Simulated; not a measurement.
The reference is BaBrF in the PbFCl type structure (space group P4/nmm, No. 129; a = 4.4929 Å, c = 7.4951 Å; a model cell). Axes: x, y, z lie along a, b, c of the conventional cell.

Level of theory: PBE-D3(BJ), PAW, cutoff 420 eV, without spin-orbit coupling.

Modification: uniaxial strain ε_xx = +2.74 %, all other strain components held at zero; the atoms relax in the strained cell.

**Question.** Predict the stress tensor and what it implies for the stiffness.

**Answer.** Stress of the strained cell less that of the base (GPa, compression positive):
```
  -1.66    0.00    0.00
   0.00   -0.64    0.00
   0.00    0.00   -0.80
```

Then −Δσ_ii/ε with ε = 0.0274 gives secant stiffness values (nonlinear terms included at this strain): C11 ≈ 61 GPa, C12 ≈ 23 GPa and C13 ≈ 29 GPa.

No phonon test of stability was made.
